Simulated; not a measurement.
Start of a relaxation of a free zigzag chain of Na atoms:

```yaml
crystal:
  lattice:
    - [13.00000, 0.00000, 0.00000]
    - [0.00000, 11.00000, 0.00000]
    - [0.00000, 0.00000, 5.61000]
  atoms:
    - { symbol: Na, position: [0.43019, 0.50000, 0.00000] }
    - { symbol: Na, position: [0.56981, 0.50000, 0.50000] }
```

These are PBE (plane waves to 420 eV, PAW) values and carry that method's errors. Mesh 1×1×54. No spin polarisation, so a magnetic state wasn't tested. Isolated but for its images some 11 Å away. A hypothetical model. Fermi–Dirac width 0.02 eV. Atoms and the period are free.

Q: What does it relax into, and how much energy is released?

A: The free energy falls by 0.171 eV a period.

```yaml
crystal:
  lattice:
    - [13.00000, 0.00000, 0.00000]
    - [0.00000, 11.00000, 0.00000]
    - [0.00000, 0.00000, 3.51061]
  atoms:
    - { symbol: Na, position: [0.38028, 0.50000, 0.00000] }
    - { symbol: Na, position: [0.61972, 0.50000, 0.50000] }
```
